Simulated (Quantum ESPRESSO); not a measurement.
Quantum ESPRESSO is run on BaSiO3 (P2_12_12_1, 20 atoms in the cell), and the run fails. The aim is a self-consistent single point with DFT, LDA (PZ), plane waves, GBRV 1.5 ultrasoft (LDA) pseudopotentials.

Cell that was meant: a = 4.6380 Å, b = 5.6917 Å, c = 12.7079 Å, α = 90.00°, β = 90.00°, γ = 90.00°.

Part of the input:

```fortran
   ecutrho = 200,
   occupations = 'fixed',
   nbnd = 72,
   conv_thr = 1e-8,
/
&electrons
   mixing_beta = 0.3,
/
ATOMIC_SPECIES
Ba   137.3270  ba_lda_v1.uspp.F.UPF
```

Output, abridged:

```
     This program is part of the open-source Quantum ESPRESSO suite
     for quantum simulation of materials; please cite

 %%%%%%%%%%%%%%%%%%%%%%%%%%%%%%%%%%%%%%%%%%%%%%%%%%%%%%%%%%%%%%%%%%%%%%%%%%%%%%
     Error in routine  read_namelists (1):
      bad line in namelist &system: "   conv_thr = 1e-8," (error could be in the previous line)
 %%%%%%%%%%%%%%%%%%%%%%%%%%%%%%%%%%%%%%%%%%%%%%%%%%%%%%%%%%%%%%%%%%%%%%%%%%%%%%

     stopping ...
```

**Question.** Read the log: what does the program object to, and what is the fix?

**Answer.** The fault is a keyword in the wrong namelist. Each namelist knows its own keys alone. To fix it, move `conv_thr` from `&system` to `&electrons`. The program stopped before any SCF iteration.

The sound input it was made from differs as follows (other fixes are possible):
```diff
    nbnd = 72,
-   conv_thr = 1e-8,
 /
 &electrons
+   conv_thr = 1e-8,
    mixing_beta = 0.3,
```

With that input, the run converged in 12 iterations: free energy E − TS -9660.9185 eV; top of the valence band (on the code's own zero) 4.85 eV; gap on the k-point mesh 4.31 eV; pressure -6.60 GPa; largest force (vector length) 0.410 eV/Å (DFT, LDA (PZ), plane waves, GBRV 1.5 ultrasoft (LDA) pseudopotentials).

On the sound input: the starting cell comes from a database of computed structures (which also holds hypothetical and non-ambient phases and stackings), without a prior relaxation at this level. With a pressure of about -7 GPa the cell is away from its equilibrium volume at this level.
